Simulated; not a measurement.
## Energy from pressure between two volumes: CoO (R3m, 4 atoms in the cell)

```xyz
4
Lattice="4.2387 2.1193 2.1193 2.1193 4.2387 2.1193 2.1193 2.1193 4.2387" Properties=species:S:1:pos:R:3 pbc="T T T"
Co     0.0289     0.0289     0.0289
Co     4.2387     4.2387     4.2387
O      2.1193     2.1193     2.1193
O      6.3580     6.3580     6.3580
```
Moments meant for the start (each program seeds them in its own way; μB, in the order of the atoms Co Co O O): 3.0 -3.0 0.0 0.0.

Method: PBE, PAW files (plane waves).

Settings: basis.ecutwfc = 1010 eV; kpoints.mp_grid.grid = 8 8 8; hamiltonian.xc = pbe; hamiltonian.pseudopotentials = {kind: paw} (the program's default PAW files); magnetization.spin_polarized = true; scf.occupations.method = fermi_dirac; scf.occupations.width = 0.05 eV. This cutoff ends a ladder whose last two steps agree within 1 meV/atom.

The second cell is the first with its lattice scaled by 0.98, at the same fractional positions.

The starting cell has typed, rounded lattice constants, without a prior relaxation at this level. Its lattice was rescaled by up to half a per cent. One atom was moved a little off its site on purpose. The magnetic order is the one reached from the typed start; others were not searched systematically. The program's pressure includes its estimate of the finite-basis (Pulay) stress.

Net moments: 0.00 and 0.00 μB/atom.

| cell | volume (Å³/atom) | pressure (GPa) | F less the first cell's (meV/atom) |
|---|---|---|---|
| first | 9.5194 | -1.17 | 0.00 |
| second | 8.9596 | 11.36 | ? |

Estimate the energy of the second cell from the pressures, and the bulk modulus between the two volumes.

With P = −dF/dV, the trapezoid gives ΔF ≈ −(P₁ + P₂)/2 · ΔV = −(5.095 GPa) · (-0.5598 Å³) = 17.80 meV/atom (1 eV/Å³ = 160.22 GPa). The modulus at fixed fractional positions is B = −ΔP/Δln V = 207 GPa, a mean over the interval. P(V) is curved, so the trapezoid lies high by about |ΔV|³·B·(1 + B′)/(12·V̄²) = 1.10 meV/atom for an assumed B′ = 4, which leaves 16.70 meV/atom. The runs gave 16.50 meV/atom, a miss of 0.20 meV/atom. Cases were kept where this miss is small, so the page shows the method and is no test of it.

Left out of this page: 15 runs of the series outside the window shown, repeating another row's setting, or not comparable.

Keys are those of the program.
